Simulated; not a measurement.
**Element substitutions in Ti2AlC**

Take Ti2AlC (space group P6_3/mmc, No. 194; a = 3.037 Å, c = 13.638 Å as relaxed here; the starting structure is from a computed database, its experimental status unchecked) as the base.

Each row replaces one element on all its sites; cell and atoms are relaxed.

Level of theory: DFT with PBEsol, PAW potentials and a 420 eV plane-wave cutoff, no spin-orbit coupling.

```tsv
case	c/a ratio	density
base	4.490	4.11 g/cm³
C → Pb	5.797	7.29 g/cm³
Al → Lu	4.974	7.34 g/cm³
C → N	?	?
```

Complete the table.


- C → N, c/a ratio: 4.566
- C → N, density: 4.41 g/cm³

No phonon test of stability was made. As relaxed here, Ti2AlPb and LuTi2C are hypothetical phases, not in the database extracts checked. For Ti2AlN in this form, whether it has been made was not checked. The final runs are not spin-polarised. Ti2AlPb changed shape or symmetry markedly on relaxing and may have left the parent's structure type. Ti2AlPb and LuTi2C have a high density of states at the Fermi level and may be magnetic at this level.
